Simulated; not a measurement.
Structure of amorphous Hf27O51 (periodic cell): The frame is taken from the quench, at a set temperature of 300 K (mean kinetic temperature of the stretch 327 K), run with the CHGNet potential and a short-range wall. O atoms were pushed apart under 1.9 Å during the dynamics, to hinder bonds among them. The volume is set by the preparation, not predicted. It is a model cell: composition and starting density were chosen by hand, and all elements were melted together. Formal charges leave 6 electrons over. Levels lie close to the Fermi energy in this frame, and no moments were tried. The stretch lasted under a few ps.

```
Hf9O17
1.0
    9.98949     0.00000     0.00000
    0.00000     9.98949     0.00000
    0.00000     0.00000     9.98949
Hf O
27 51
Direct
  0.19204   0.20952   0.14576
  0.95667   0.85615   0.32367
  0.81185   0.01929   0.94978
  0.37768   0.54710   0.48862
  0.78137   0.18098   0.64460
  0.90638   0.38015   0.02348
  0.14351   0.85075   0.97289
  0.11374   0.80904   0.59827
  0.85300   0.18264   0.29411
  0.35946   0.52720   0.01976
  0.12314   0.58923   0.20222
  0.42092   0.28355   0.72675
  0.39244   0.70389   0.77503
  0.59516   0.30282   0.05734
  0.42290   0.98282   0.61037
  0.92713   0.47132   0.47650
  0.69953   0.64756   0.98721
  0.66612   0.89240   0.20386
  0.40404   0.02945   0.00246
  0.69729   0.48770   0.69917
  0.72750   0.87193   0.59025
  0.47100   0.18299   0.35239
  0.13662   0.16897   0.50589
  0.63002   0.53076   0.31106
  0.07514   0.19489   0.82406
  0.02864   0.56290   0.79707
  0.33883   0.82395   0.27730
  0.92306   0.85763   0.55223
  0.99087   0.23638   0.15555
  0.21360   0.41759   0.13066
  0.62918   0.29307   0.70773
  0.03798   0.31646   0.42755
  0.50922   0.64675   0.92907
  0.16319   0.82737   0.37667
  0.04249   0.60010   0.60030
  0.42746   0.18506   0.14376
  0.95616   0.61585   0.33700
  0.79503   0.26499   0.46737
  0.71451   0.84519   0.00036
  0.24737   0.58626   0.85695
  0.79468   0.98642   0.75396
  0.05246   0.38651   0.88761
  0.30118   0.72194   0.59912
  0.88726   0.40507   0.68601
  0.75359   0.35881   0.18868
  0.62595   0.10682   0.98991
  0.99090   0.15037   0.65757
  0.07126   0.77409   0.79649
  0.32881   0.87033   0.88458
  0.42102   0.18649   0.55425
  0.72040   0.53710   0.49306
  0.63381   0.05186   0.55917
  0.48092   0.52264   0.67731
  0.25874   0.18548   0.33390
  0.85707   0.21793   0.88436
  0.42815   0.35223   0.91927
  0.67908   0.68433   0.19385
  0.52038   0.47630   0.13751
  0.99667   0.05691   0.37419
  0.47489   0.67333   0.36264
  0.21389   0.99031   0.58950
  0.49842   0.39946   0.40655
  0.75060   0.84179   0.38352
  0.23746   0.53666   0.35734
  0.53883   0.82092   0.67076
  0.02548   0.01290   0.93696
  0.23459   0.16386   0.96321
  0.47976   0.88322   0.13395
  0.70753   0.42973   0.94439
  0.78725   0.64600   0.79167
  0.42364   0.97148   0.39866
  0.43349   0.09261   0.78749
  0.64267   0.11416   0.28436
  0.24194   0.96472   0.11748
  0.03329   0.77648   0.13601
  0.29202   0.68632   0.12461
  0.85534   0.98394   0.18502
  0.20689   0.26986   0.68592
```

All values below come from PBE, scalar-relativistic without spin-orbit coupling (plane waves to 420 eV, PAW). Sampling: the zone centre alone; Fermi-Dirac width 0.02 eV; no spin polarisation. One k-point is coarse where levels lie close to the Fermi energy, as here: forces can move by some tenths of an eV/Å on a denser mesh.

### Question
What static pressure (without the ions' kinetic part) does the frame have on this sampling and cutoff?

### Answer
3.23 GPa

### Question
What forces act on the atoms?

### Answer

```csv
atom,Fx,Fy,Fz
Hf1,0.44,1.31,1.46
Hf2,0.41,-0.14,-0.28
Hf3,0.48,0.66,-0.85
Hf4,-0.52,0.11,-0.60
Hf5,0.44,-0.95,1.72
Hf6,-2.60,0.18,0.75
Hf7,-1.98,-0.64,1.48
Hf8,-0.64,-0.17,-0.15
Hf9,-1.06,-1.19,0.24
Hf10,0.37,-2.47,0.22
Hf11,-2.94,0.41,0.99
Hf12,-0.69,0.75,1.03
Hf13,1.34,0.41,-0.21
Hf14,-0.26,-0.56,-0.96
Hf15,0.52,0.98,-0.23
Hf16,0.48,0.62,1.22
Hf17,1.54,-1.13,-0.23
Hf18,0.29,0.70,0.47
Hf19,1.31,0.80,-1.60
Hf20,-0.06,0.52,0.55
Hf21,-0.40,0.33,0.46
Hf22,-0.79,0.28,1.06
Hf23,0.84,-0.40,0.19
Hf24,-0.16,-0.62,-0.89
Hf25,-0.05,0.03,1.64
Hf26,-0.61,0.89,0.70
Hf27,0.10,0.71,0.17
O28,2.05,-0.49,-0.63
O29,0.33,0.44,-0.87
O30,0.50,-1.15,-1.10
O31,-0.34,0.55,0.11
O32,-0.51,1.30,-0.94
O33,0.03,-0.27,0.07
O34,-1.04,-0.41,0.38
O35,0.13,-0.10,-1.02
O36,-0.63,0.39,0.23
O37,0.25,0.04,-0.16
O38,-0.03,0.63,-0.51
O39,0.63,0.79,-0.01
O40,-0.57,-0.35,-0.41
O41,-0.56,-0.17,-0.11
O42,1.17,-0.29,-0.04
O43,-0.14,-0.64,-1.37
O44,-0.82,0.94,-1.13
O45,0.40,0.19,1.39
O46,-0.27,-0.55,0.50
O47,-1.10,-1.01,-2.08
O48,0.03,0.08,-0.34
O49,0.03,-0.21,-0.19
O50,-0.60,-0.23,-1.78
O51,0.78,0.02,1.15
O52,0.70,-0.94,0.27
O53,-0.12,-0.09,0.07
O54,0.00,-0.22,0.62
O55,0.99,-0.71,0.20
O56,0.73,0.52,0.55
O57,0.73,0.30,-0.89
O58,-0.46,0.20,0.79
O59,0.47,0.01,0.78
O60,0.17,-0.11,0.23
O61,0.11,-0.35,0.62
O62,-0.19,-0.81,-0.56
O63,-0.51,0.22,-0.07
O64,-0.48,0.15,1.04
O65,0.09,-0.08,0.03
O66,-0.35,-0.38,-0.30
O67,0.52,-0.30,-1.52
O68,0.01,0.70,0.09
O69,0.20,0.69,-1.12
O70,-0.15,0.15,-0.29
O71,0.16,-0.58,-0.51
O72,-0.08,-0.65,0.75
O73,1.66,-0.66,-0.80
O74,0.21,0.59,1.44
O75,0.28,0.34,0.29
O76,-0.38,0.55,0.03
O77,-0.88,0.31,-1.06
O78,1.04,0.25,-0.18
```
(forces in eV/Å)
